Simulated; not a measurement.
Take SnSe2 in the CdI2 type structure (space group P-3m1, No. 164; a = 3.794 Å, c = 5.744 Å; layered, stacked along the Cartesian z axis) as the base.

Modification: the layers are restacked (two layers a cell, second shifted by a/√3 one way, start P-3m1; a/√3 is a third of the long diagonal of a hexagonal layer's cell, and shifts in brackets are in units of the in-plane vectors) and relaxed.

Levels (PAW): PBEsol-D3(BJ) (420 eV, no spin-orbit coupling); PBEsol+SOC (420 eV, with spin-orbit coupling).

The geometry is relaxed with PBEsol-D3(BJ).

| Property | Value |
|---|---|
| PBEsol-D3(BJ) gap character | indirect, K–Γ (57 % along) → L–M (50 % along) |
| PBEsol-D3(BJ) band gap | 0.21 eV |
| PBEsol-D3(BJ) smallest direct gap | 0.59 eV |
| PBEsol-D3(BJ) width of the top valence band | 0.98 eV |

Problem. Predict the gap character, band gap, smallest direct gap and width of the top valence band from PBEsol+SOC.

Solution. The gap character (in this cell's own zone, which can be folded) stays the same: indirect, K–Γ (57 % along) → L–M (50 % along); the band gap grows by 0.01 eV (0.21 eV → 0.22 eV); the smallest direct gap decreases by 0.05 eV (0.59 eV → 0.54 eV); the width of the top valence band hardly moves (0.98 eV against 1.00 eV).

Single points use the geometry relaxed with PBEsol-D3(BJ). Differences between runs with and without spin-orbit coupling are approximate. Whether these cells are dynamically stable was not tested. The runs without spin-orbit coupling are not spin-polarised. A zero or small gap of SnSe2 can be the functional's error rather than a property of the material.
